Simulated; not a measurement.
Start from PbTe in the rock salt structure (space group Fm-3m, No. 225; a = 6.4424 Å).

Structures relaxed with PBEsol, no SOC, earlier PAW set.

Base:

Simulated powder pattern, Co Kα, λ = 1.79026 Å (kinematic, ideal powder, no thermal factors, no anomalous dispersion; the 10 strongest lines at most, above 2 %, up to 2θ = 90°):

```csv
2θ (°),I/Imax (%),hkl
27.85,11,(111)
32.27,100,(200)
46.28,76,(220)
54.88,6.3,(311)
57.54,27,(222)
67.53,13,(400)
74.55,2.8,(331)
76.83,37,(420)
85.79,29,(422)
```

The change: Cd replaces 50.0 % of the Te, ordered in a cell of 4 atoms (starting symmetry R-3m) and fully relaxed.

Starting cell:

```xyz
4
Lattice="-3.1311 3.1311 0.0000 -3.1311 0.0000 -3.1311 -6.2623 -3.1311 3.1311" Properties=species:S:1:pos:R:3 pbc="T T T"
Cd     0.0000     0.0000     0.0000
Te    -6.2623     0.0000     0.0000
Pb    -9.3934     0.0000     0.0000
Pb    -3.1311     0.0000     0.0000
```

After the change:

Simulated powder pattern, Co Kα, λ = 1.79026 Å (kinematic, ideal powder, no thermal factors, no anomalous dispersion; the 10 strongest lines at most, above 2 %, up to 2θ = 90°):

```tsv
2θ (°)	I/Imax (%)	hkl
29.99	8.8	(012)
33.54	100	(104)
45.30	45	(018)
50.89	32	(110)
52.44	9.8	(0 0 12)
62.33	18	(024)
70.48	13	(208)
76.09	21	(1 1 12)
79.46	9.3	(1 0 16)
84.54	16	(214)
```

The indices refer to each structure's own conventional cell; one index is shown for lines that coincide. The space group is now R-3m (No. 166).

These are small ordered cells, not random alloys; other orderings at the same x differ. Whether these cells are dynamically stable was not tested. The final runs are not spin-polarised. The relaxation stretched the cell strongly along its threefold axis, but every atom keeps six nearest neighbours, as in rock salt. The compound is hypothetical: Cd in PbTe normally takes the Pb site, not the Te site.
